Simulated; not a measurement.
Start from InP in the zinc blende structure (space group F-43m, No. 216; a = 5.9070 Å).

The other end (x = 1) is CdP in the zinc blende structure (space group F-43m, No. 216; a hypothetical phase, not in the database extracts checked): 25.16 Å³/atom, gap zero; this end may not be an ambient phase.

Calculations: r2SCAN, no SOC.

Before the change:

```
Item                Value
---------------  --------
Volume per atom  25.76 Å³
```

Modification: a fraction x = 0.75 of the In sites is given to Cd, ordered in a cell of 8 atoms (starting symmetry I-42m) and fully relaxed.

Tabulated Pauling electronegativity and covalent radius: In 1.78, 1.42 Å; Cd 1.69, 1.44 Å.

Starting cell:

```
CELL_PARAMETERS angstrom
      0.00000    -5.87228     0.00000
      0.00000     0.00000    -5.87228
      5.87228     2.93614     2.93614
ATOMIC_POSITIONS crystal
  P  0.62500 0.62500 0.75000
  P  0.12500 0.12500 0.75000
  P  0.37500 0.87500 0.25000
  P  0.87500 0.37500 0.25000
  Cd 0.00000 0.00000 0.00000
  In 0.50000 0.50000 0.00000
  Cd 0.75000 0.25000 0.50000
  Cd 0.25000 0.75000 0.50000
```

Problem. What does the calculation give for the mean first-shell distances and volume per atom after the change?

Solution. The mean first-shell distances amounts to In–P 2.536 Å (end compound 2.558 Å), Cd–P 2.548 Å (end compound 2.538 Å); the volume per atom drops by 0.42 Å³, from 25.76 Å³ to 25.34 Å³.

These are small ordered cells, not random alloys; other orderings at the same x differ. Stability against distortions was not tested. All final runs are without spin polarisation. An odd electron count without spin: Cd3InP4 and CdP.
